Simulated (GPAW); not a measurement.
**Worked example: self-consistent single point of NiPS₃ (C2/m, 10 atoms in the cell) in GPAW**

Computed with PBEsol, GPAW PAW datasets PBEsol (made by gpaw-setup) (plane waves; GPAW).

Input:

```python
from ase import Atoms
from ase.units import GPa
from gpaw import GPAW, PW, FermiDirac

atoms = Atoms(['Ni', 'Ni', 'P', 'P', 'S', 'S', 'S', 'S', 'S', 'S'],
              cell=[[2.909775, -5.042020, 0.000000],
                    [2.909775, 5.042020, 0.000000],
                    [-1.926336, 0.000000, 6.621432]],
              positions=[[2.909775, 1.682724, 0.000000],
                         [2.909775, -1.682724, 0.000000],
                         [0.003683, 0.000000, 1.091742],
                         [3.889531, -0.000000, 5.529690],
                         [1.008483, 1.743329, 1.517831],
                         [2.884731, -1.743329, 5.103601],
                         [2.884731, 1.743329, 5.103601],
                         [1.008483, -1.743329, 1.517831],
                         [0.083954, -0.000000, 5.102807],
                         [3.809260, -0.000000, 1.518625]],
              pbc=True)

atoms.set_initial_magnetic_moments([2.0, 2.0, 0.0, 0.0, 0.0, 0.0, 0.0, 0.0, 0.0, 0.0])

calc = GPAW(spinpol=True,
            mode=PW(850),
            xc='PBEsol',
            kpts={'size': (4, 4, 3), 'gamma': True},
            occupations=FermiDirac(0.136),
            nbands=-14,
            symmetry={'symmorphic': False, 'tolerance': 0.0005},
            maxiter=120)

atoms.calc = calc

energy = atoms.get_potential_energy()
print('Energy (eV):', round(energy, 6))
forces = atoms.get_forces()
print('Forces (eV/Ang):')
print(forces.round(5))
stress = atoms.get_stress()
print('Stress (GPa, Voigt):', (stress / GPa).round(4))
```

Output, abridged:

```
Input parameters:
  kpts: {gamma: True,
         size: (4, 4, 3)}
  maxiter: 120
  mode: {ecut: 850.0,
         name: pw}
  nbands: -14
  occupations: {fixmagmom: False,
                name: fermi-dirac,
                width: 0.136}
  spinpol: True
  symmetry: {symmorphic: False,
             tolerance: 0.0005}
  xc: PBEsol

species:
  Ni:
    name: Nickel
    Z: 28.0
    valence: 16
    core: 12
    charge: 0.0
    file: Ni.PBEsol.gz

    # Using partial waves for Ni as LCAO basis

  P:
    name: Phosphorus
    Z: 15.0
    valence: 5
    core: 10
    charge: 0.0
    file: P.PBEsol.gz

    # Using partial waves for P as LCAO basis

  S:
    name: Sulfur
    Z: 16.0
    valence: 6
    core: 10
    charge: 0.0
    file: S.PBEsol.gz

    # Using partial waves for S as LCAO basis

Reference energy: -166280.157125  # eV

Spin-polarized calculation.
Initial magnetic moment: 4.000000

Convergence criteria:
 Maximum [total energy] change in last 3 cyles: 0.0005 eV / valence electron
 Maximum integral of absolute [dens]ity change: 0.0001 electrons / valence electron
 Maximum integral of absolute [eigenst]ate change: 4e-08 eV^2 / valence electron
 Maximum number of scf [iter]ations: 120

Symmetries present (total): 4
Symmetries with fractional translations: 0
48 k-points: 4 x 4 x 3 Monkhorst-Pack grid + [1/8,1/8,0.000000]
17 k-points in the irreducible part of the Brillouin zone
       k-points in crystal coordinates                weights
   0:     0.00000000    0.00000000    0.00000000          1/48
   1:     0.00000000    0.00000000    0.33333333          2/48
   2:     0.25000000   -0.25000000    0.00000000          2/48
   3:     0.25000000   -0.25000000    0.33333333          4/48
   4:     0.25000000    0.00000000   -0.33333333          4/48
   5:     0.25000000    0.00000000    0.00000000          4/48
   6:     0.25000000    0.00000000    0.33333333          4/48
   7:     0.25000000    0.25000000   -0.33333333          2/48
   8:     0.25000000    0.25000000    0.00000000          2/48
   9:     0.25000000    0.25000000    0.33333333          2/48
          ...
  16:     0.50000000    0.50000000    0.33333333          2/48

Wave functions: Plane wave expansion
  Cutoff energy: 850.000 eV
  Number of coefficients (min, max): 10907, 10950
  Pulay-stress correction: 0.000000 eV/Ang^3 (de/decut=0.000000)

Occupation numbers: Fermi-Dirac:
  width: 0.1360  # eV

Eigensolver

Densities:
  Coarse grid: 40*40*48 grid
  Fine grid: 80*80*96 grid
  Total Charge: 0.000000

Density mixing:
  Method: difference
  Backend: pulay
  Linear mixing parameter: 0.05
  old densities: 5
  Damping of long wavelength oscillations: 50

Hamiltonian:
  XC and Coulomb potentials evaluated on a 80*80*96 grid
  External potential:
    NoExternalPotential

XC parameters: PBEsol with 2 nearest neighbor stencil

Number of atoms: 10
Number of atomic orbitals: 56
Number of bands in calculation: 55
Number of valence electrons: 78
Bands to converge: occupied

Density initialized from atomic densities
  55 bands from LCAO basis set

Atomic positions and initial magnetic moments

Positions:
   0 Ni     2.909775    1.682724    0.000000    ( 0.0000,  0.0000,  2.0000)
   1 Ni     2.909775   -1.682724    0.000000    ( 0.0000,  0.0000,  2.0000)
   2 P      0.003683    0.000000    1.091742    ( 0.0000,  0.0000,  0.0000)
   3 P      3.889531   -0.000000    5.529690    ( 0.0000,  0.0000,  0.0000)
   4 S      1.008483    1.743329    1.517831    ( 0.0000,  0.0000,  0.0000)
   5 S      2.884731   -1.743329    5.103601    ( 0.0000,  0.0000,  0.0000)
   6 S      2.884731    1.743329    5.103601    ( 0.0000,  0.0000,  0.0000)
   7 S      1.008483   -1.743329    1.517831    ( 0.0000,  0.0000,  0.0000)
   8 S      0.083954   -0.000000    5.102807    ( 0.0000,  0.0000,  0.0000)
   9 S      3.809260   -0.000000    1.518625    ( 0.0000,  0.0000,  0.0000)

Unit cell:
           periodic     x           y           z      points  spacing
  1. axis:    yes    2.909775   -5.042020    0.000000    40     0.1222
  2. axis:    yes    2.909775    5.042020    0.000000    40     0.1222
  3. axis:    yes   -1.926336    0.000000    6.621432    48     0.1379

  Lengths:   5.821405   5.821405   6.895950
  Angles:   98.026265  98.026265 120.021081

Effective grid spacing dv^(1/3) = 0.1363

     iter     time        total  log10-change:  magmom
                         energy   eigst   dens
iter:   1 --:--:--   -56.754929                   +4.0016
iter:   2 --:--:--   -56.672651   -0.46  -1.25    +2.6192
iter:   3 --:--:--   -56.081613   -1.08  -1.27    +1.9082
iter:   4 --:--:--   -55.945019   -1.82  -1.32    +1.9516
iter:   5 --:--:--   -55.893713   -2.03  -1.45    +2.0818
iter:   6 --:--:--   -56.381938   -1.68  -1.94    +2.0670
iter:   7 --:--:--   -56.083572   -3.01  -1.85    +2.1150
iter:   8 --:--:--   -55.863970   -2.13  -1.99    +2.3744
iter:   9 --:--:--   -55.862654   -3.13  -2.32    +2.4336
iter:  10 --:--:--   -55.867882c  -3.62  -2.55    +2.5767
iter:  11 --:--:--   -55.873748c  -3.80  -2.71    +2.7281
iter:  12 --:--:--   -55.874280c  -4.94  -2.78    +2.7432
iter:  13 --:--:--   -55.874236c  -4.33  -2.79    +2.7512
iter:  14 --:--:--   -55.874166c  -4.49  -3.03    +2.7442
iter:  15 --:--:--   -55.873929c  -5.25  -2.94    +2.7479
iter:  16 --:--:--   -55.873813c  -5.03  -3.22    +2.7533
iter:  17 --:--:--   -55.873761c  -6.11  -3.55    +2.7537
iter:  18 --:--:--   -55.873743c  -6.65  -3.75    +2.7533
iter:  19 --:--:--   -55.873759c  -7.03  -3.83    +2.7534
iter:  20 --:--:--   -55.873733c  -7.16  -3.97    +2.7537
iter:  21 --:--:--   -55.873731c  -7.29  -4.05c   +2.7536
iter:  22 --:--:--   -55.873700c  -7.49c -4.18c   +2.7534

Converged after 22 iterations.

Dipole moment: (0.000000, -0.000000, 0.000000) |e|*Ang

Total magnetic moment: (0.000000, 0.000000, 2.753408)
Local magnetic moments:
   0 Ni ( 0.000000,  0.000000,  0.922956)
   1 Ni ( 0.000000,  0.000000,  0.922956)
   2 P  ( 0.000000,  0.000000,  0.012172)
   3 P  ( 0.000000,  0.000000,  0.012172)
   4 S  ( 0.000000,  0.000000,  0.082767)
   5 S  ( 0.000000,  0.000000,  0.082767)
   6 S  ( 0.000000,  0.000000,  0.082767)
   7 S  ( 0.000000,  0.000000,  0.082767)
   8 S  ( 0.000000,  0.000000,  0.082914)
   9 S  ( 0.000000,  0.000000,  0.082914)

Energy contributions relative to reference atoms: (reference = -166280.157125)

Kinetic:        +48.750591
Potential:      -43.231110
External:        +0.000000
XC:             -62.082559
Entropy (-ST):   -0.310388
Local:           +0.844572
SIC:             +0.000000
--------------------------
Free energy:    -56.028894
Extrapolated:   -55.873700

Spin contamination: 0.053849 electrons
Showing only first 2 kpts
                      Up                     Down
 Kpt  Band  Eigenvalues  Occupancy  Eigenvalues  Occupancy
  0    37      4.41114    0.99662      5.43063    0.14082
  0    38      4.49835    0.99361      5.52982    0.07325
  0    39      5.12848    0.60186      5.91290    0.00470
  0    40      5.15035    0.56278      5.93567    0.00398

  1    37      4.42837    0.99617      5.45088    0.12376
  1    38      4.49497    0.99377      5.51659    0.08013
  1    39      5.14571    0.57115      5.92890    0.00418
  1    40      5.16580    0.53465      5.94537    0.00371

Fermi level: 5.18468

No gap
No difference between direct/indirect transitions
Energy (eV): -55.8737

Forces in eV/Ang:
  0 Ni    0.00000   -0.00058    0.00000
  1 Ni    0.00000    0.00058    0.00000
  2 P    -0.00205    0.00000   -0.00190
  3 P     0.00205    0.00000    0.00190
  4 S     0.06503    0.11119   -0.31473
  5 S    -0.06503   -0.11119    0.31473
  6 S    -0.06503    0.11119    0.31473
  7 S     0.06503   -0.11119   -0.31473
  8 S     0.12336    0.00000    0.30023
  9 S    -0.12336    0.00000   -0.30023

Stress tensor:
     0.018205    -0.000000     0.000028
    -0.000000     0.018218    -0.000000
     0.000028    -0.000000     0.016870
Stress (GPa, Voigt): [ 2.9168  2.9188  2.7029 -0.      0.0045 -0.    ]
```

The run converged in 22 iterations. GPAW prints stress with tension positive.

The starting cell comes from a database of computed structures (which also holds hypothetical and non-ambient phases and stackings), without a prior relaxation at this level. The run starts and ends ferromagnetic; no antiferromagnetic order was tried. Real NiPS₃ is an antiferromagnetic semiconductor, so the metallic state and reduced Ni moments printed here don't describe its ground state.

Cost on one core of a shared machine: roughly 20 min.
